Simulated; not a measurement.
## NaCl (rock salt type) under epitaxial strain on (001)

In-plane vectors held, the normal and the atoms relaxed at PBE; strains carry about 0.1 % of mesh error. Materials are held in the type named, stable or not.

Levels used, each named beside its values: PBE (plane waves to 420 eV, PAW); r2SCAN (plane waves to 500 eV, PAW); PBE with spin-orbit coupling (plane waves to 420 eV, PAW); HSE06 (plane waves to 420 eV, PAW); HSE06 with spin-orbit coupling (plane waves to 420 eV, PAW). Geometries and values that name no level are of the first. Values not marked SOC have no spin–orbit coupling; PBE gaps are too small against experiment. HSE06 ran on meshes of its own (5×5×4, 4×4×3); its edges and gaps are taken over the mesh and over extra points off it, mostly where PBE has its edges.

```csv
in-plane lattice of,strain a1 (%),strain a2 (%),strain along the normal (%),PBE gap (eV),HSE06 gap (eV),HSE06+SOC gap (eV)
MgSe,-3.33,-3.33,+1.76,5.17,6.54,–
LiBr,-3.29,-3.29,+1.74,5.17,6.54,–
BaO,-2.17,-2.17,+1.10,5.10,6.48,6.44
CdSe,+0.68,+0.68,-0.38,4.95,6.32,–
```
